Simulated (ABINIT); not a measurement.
Worked example: self-consistent single point of AgCl (I4mm, 2 atoms in the cell) in ABINIT.

Method of the run: PBE, PAW (JTH v2.0 PBE PAW) (plane waves; ABINIT 10.0.3).

```xyz
2
Lattice="0.0000 2.7611 2.7611 2.7611 0.0000 2.7611 2.7611 2.7611 0.0000" Properties=species:S:1:pos:R:3 pbc="T T T"
Ag     0.0000     0.0000     0.0500
Cl     2.7611     2.7611     2.7611
```

Reference input (self-consistent single point, DFT, PBE, plane waves, PAW (JTH v2.0 PBE PAW)): pseudos = [Ag.GGA_PBE-JTH.xml, Cl.GGA_PBE-JTH.xml]; ecut = 707 eV; pawecutdg = 1415 eV; pawxcdev = 0; occopt = 3; tsmear = 0.02 eV; ngkpt = 4 4 4; nshiftk = 1; shiftk = 0 0 0; potentials = JTH v2.0 PBE PAW; nband = 14; kptopt = 1. This run's input differs from it in these lines:

```diff
@@ -22,5 +22,6 @@
 kptopt 1
-ngkpt 4 4 4
+ngkpt 10 10 10
 nshiftk 1
-shiftk 0 0 0
+shiftk 0.5 0.5 0.5
+chksymbreak 0
 nstep 60
```

Output, abridged:

```
--- !BeginCycle
solver: {iscf: 17, nstep: 60, nline: 4, wfoptalg: 10, }
tolerances: {tolvrs: 1.00E-11, }
...

     iter   Etot(hartree)      deltaE(h)  residm     nres2
 ETOT  1  -53.332974955491    -5.333E+01 1.999E-01 1.662E+00
 ETOT  2  -53.376777178609    -4.380E-02 3.848E-02 6.614E-01
 ETOT  3  -53.375598687811     1.178E-03 7.092E-03 1.027E-01
 ETOT  4  -53.375532905853     6.578E-05 1.765E-03 3.531E-03
 ETOT  5  -53.375544829901    -1.192E-05 2.384E-03 2.575E-04
   [... 4 lines left out ...]
 ETOT 10  -53.375546783722    -1.777E-10 2.081E-04 4.633E-09
 ETOT 11  -53.375546783719     2.544E-12 1.386E-04 2.600E-10
 ETOT 12  -53.375546783719    -1.421E-14 1.113E-04 5.772E-11
 ETOT 13  -53.375546783719     1.563E-13 2.793E-04 1.134E-12
 At SCF step   13       nres2   =  1.13E-12 < tolvrs=  1.00E-11 =>converged.

 Cartesian components of stress tensor (hartree/bohr^3)
  sigma(1 1)= -7.84022420E-05  sigma(3 2)=  0.00000000E+00
  sigma(2 2)= -7.84022420E-05  sigma(3 1)=  0.00000000E+00
  sigma(3 3)= -8.28221595E-05  sigma(2 1)=  0.00000000E+00

 ----iterations are completed or convergence reached----

 reduced coordinates (array xred) for    2 atoms
       0.009054000000      0.009054000000      0.990946000000
       0.500000000000      0.500000000000      0.500000000000
 cartesian forces (eV/Angstrom) at end:
    1     -0.00000000000000     0.00000000000000    -0.06594268055775
    2      0.00000000000000    -0.00000000000000     0.06594268055775
 frms,max,avg= 3.8072024E-02 6.5942681E-02   0.000E+00  0.000E+00  2.268E-06 e/A
   [... lines left out ...]
 Fermi (or HOMO) energy (eV) =   3.05180   Average Vxc (eV)= -10.17330
   [... lines left out ...]
'-kT*entropy'       : -1.70694870134754E-14
total_energy        : -5.33755472973035E+01
total_energy_eV     : -1.45242250624451E+03
...

-Cartesian components of stress tensor (GPa)         [Pressure=  2.3500E+00 GPa]
- sigma(1 1)= -2.30667321E+00  sigma(3 2)=  0.00000000E+00
- sigma(2 2)= -2.30667321E+00  sigma(3 1)=  0.00000000E+00
- sigma(3 3)= -2.43671165E+00  sigma(2 1)=  0.00000000E+00

 Calculation completed.
```

The run converged in 13 iterations. Against the reference run the free energy goes down by 6.5 meV/atom, the pressure goes from 2.52 to 2.35 GPa, the largest force moves little (0.064 to 0.066 eV/Å) and the gap on the mesh goes from 0.901 to 1.077 eV.

The starting cell has typed, rounded lattice constants, without a prior relaxation at this level. Its lattice was rescaled by up to half a per cent. One atom was moved a little off its site on purpose. Another mesh or the band path of this cell gives a smaller gap, so this value is not converged in the mesh.

Cost on one core of a shared machine: roughly 3 min.
